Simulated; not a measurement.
We look at the formation energy of LiC16 (Cm) from the elements. Reaction: Li (bcc) + 16 C (graphite) → LiC16 (Cm). The sign is products less reactants. The value is per atom of the solid.

LiC16 (Cm), 17 atoms in the cell; this is a structure built by hand that this text hasn't matched to a measured one, k-point mesh 8×8×5 on the run's own vectors.
```
LiC16
1.0
   -4.28445     2.47361    -0.00186
   -4.28445    -2.47361    -0.00186
   -1.42506     0.00000     7.01706
C Li
16 1
Direct
  0.99904   0.99904   0.00137
  0.16503   0.16503   0.00283
  0.91234   0.91234   0.52401
  0.07881   0.07881   0.52258
  0.99905   0.49778   0.00135
  0.16611   0.66488   0.00144
  0.91234   0.41108   0.52405
  0.07943   0.57817   0.52409
  0.49778   0.99905   0.00135
  0.66488   0.16611   0.00144
  0.41108   0.91234   0.52405
  0.57817   0.07943   0.52409
  0.49835   0.49835   0.00288
  0.66487   0.66487   0.00141
  0.41213   0.41213   0.52264
  0.57815   0.57815   0.52414
  0.78954   0.78954   0.26273
```

Li (bcc, Im-3m), 1 atom in the cell, k-point mesh 24×24×24 on the run's own vectors. Conventional cell: a = 3.322 Å, b = 3.322 Å, c = 3.322 Å, α = 90.00°, β = 90.00°, γ = 90.00°.

C (graphite, P6₃/mmc), 4 atoms in the cell, k-point mesh 18×18×6 on the run's own vectors. Conventional cell: a = b = 2.4650 Å, c = 6.7419 Å, α = β = 90.00°, γ = 120.00°.

All numbers come from an electronic-structure code, plane waves with PAW, the program's default PAW set, cutoff 420 eV, 500 eV for r2SCAN. The structures are at rest with PBE+D3(BJ); other levels are single points on them. Neutral cells; Fermi-Dirac smearing of at most 0.10 eV in the solids, energies taken to zero width. The lattices are those relaxed with PBE+D3(BJ), so at other levels the solids can be strained, which adds to the spread. Larger cells are relaxed on a coarser mesh till forces fall under 0.03 eV/Å, which some starts already meet. A dispersion term (D3(BJ), or D4 for r2SCAN) was computed beside these levels and is taken off wherever the name lacks it. Nuclei at rest; no vibrational terms. No structure search was made; lower ones may exist.

Q: Predict the value from PBE.

A: -0.01 eV/atom, for Li (bcc) + 16 C (graphite) → LiC16 (Cm).

Q: List the value at the remaining levels and say how far they part.

A: 
| Functional | value (eV/atom) | less PBE |
|---|---|---|
| PBE+D3(BJ) | 0.01 | 0.02 |
| r2SCAN+D4 | -0.01 | 0.00 |

The levels shown span 0.02 eV/atom. That is small per atom, but there is only one Li among 17 atoms, and it changes the sign: PBE and r2SCAN+D4 put this cell slightly below the elements, PBE+D3(BJ) slightly above.
